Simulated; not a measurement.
Start of a relaxation of AlN-ML on AlN-ML (facing Al atop N, held by symmetry; AlN-ML a predicted or substrate-bound sheet, here free):

```yaml
crystal:
  lattice:
    - [3.12142, 0.00000, 0.00000]
    - [-1.56071, 2.70323, 0.00000]
    - [0.00000, 0.00000, 21.35000]
  atoms:
    - { symbol: Al, position: [0.33333, 0.66667, 0.42155] }
    - { symbol: N, position: [0.66667, 0.33333, 0.42155] }
    - { symbol: Al, position: [0.66667, 0.33333, 0.57845] }
    - { symbol: N, position: [0.00000, 0.00000, 0.57845] }
```

These are PBE+D3(BJ) (plane waves to 420 eV, PAW) values and carry that method's errors. Scalar-relativistic, without spin–orbit coupling. Its k-point mesh 12×12×1, Fermi–Dirac width 0.01 eV. A dipole correction is on.

Held fixed: the whole cell; free forces relaxed under 0.012 eV/Å.

Question: What does it relax into, and how much energy is released?

Answer: The energy falls by 0.101 eV, and the end has space group P3m1, which the start had and the run cannot lower; the largest move of an atom within the cell is 0.368 Å (Al3).

```yaml
crystal:
  lattice:
    - [3.12142, 0.00000, 0.00000]
    - [-1.56071, 2.70323, 0.00000]
    - [0.00000, 0.00000, 21.35000]
  atoms:
    - { symbol: Al, position: [0.33333, 0.66667, 0.43782] }
    - { symbol: N, position: [0.66667, 0.33333, 0.43608] }
    - { symbol: Al, position: [0.66667, 0.33333, 0.56121] }
    - { symbol: N, position: [0.00000, 0.00000, 0.56489] }
```
